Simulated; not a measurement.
Consider the formation energy of InP (wurtzite, P6₃mc) from the elements. Reaction: P (black phosphorus) + In (I4/mmm) → InP (wurtzite). Negative: the products are lower in energy. The value is per atom of the solid.

InP (wurtzite, P6₃mc), 4 atoms in the cell, strained: lattice held at the given values; this is a cell whose start was taken from, or built on, an entry of a structure database, and that this text hasn't matched to a measured one, k-point mesh 8×8×5 on the run's own vectors.
```
InP
1.0
    4.16811     0.00000     0.00000
   -2.08405     3.60969     0.00000
    0.00000     0.00000     6.83999
In P
2 2
Direct
  0.66667   0.33333   0.50020
  0.33333   0.66667   0.00020
  0.66667   0.33333   0.87480
  0.33333   0.66667   0.37480
```

P (black phosphorus, Cmce), 4 atoms in the cell, k-point mesh 10×8×10 on the run's own vectors. Conventional cell: a = 3.3227 Å, b = 10.1944 Å, c = 4.1607 Å, α = β = γ = 90.00°.

In (I4/mmm), 1 atom in the cell, k-point mesh 24×24×24 on the run's own vectors. Conventional cell: a = b = 3.374 Å, c = 4.582 Å, α = β = γ = 90.00°.

Computed with an electronic-structure code (plane waves, PAW), the program's default PAW set, cutoff 420 eV, 500 eV for r2SCAN. The structures are at rest with PBE+D3(BJ), within the held lattices; other levels are single points on them. HSE06 runs on coarser k-point meshes, mended by the PBE difference between the two meshes. Some cells are metallic or hold partly filled levels, where a hybrid on a coarse mesh is less sure. Neutral cells; Fermi-Dirac smearing of at most 0.10 eV in the solids, energies taken to zero width. The lattices are those relaxed with PBE+D3(BJ) or held as stated, so at other levels the solids can be strained, which adds to the spread. A dispersion term (D3(BJ), or D4 for r2SCAN) was computed beside these levels and is taken off wherever the name lacks it. The PAW files were made for PBE and serve at the other functionals too. Space groups of crystals are read within 0.01 Å. Nuclei at rest; no vibrational terms. Spin-orbit coupling is left out.

### Question
What value does PBE give?

### Answer
-0.26 eV/atom, for P (black phosphorus) + In (I4/mmm) → InP (wurtzite).

### Question
How does the value move with the functional?

### Answer
```csv
Level,value (eV/atom),less PBE
PBE+D3(BJ),-0.19,0.07
r2SCAN+D4,-0.38,-0.12
HSE06,-0.35,-0.09
```

The levels shown span 0.19 eV/atom, from r2SCAN+D4 (-0.38) to PBE+D3(BJ) (-0.19).

The program is a code for electronic structure.
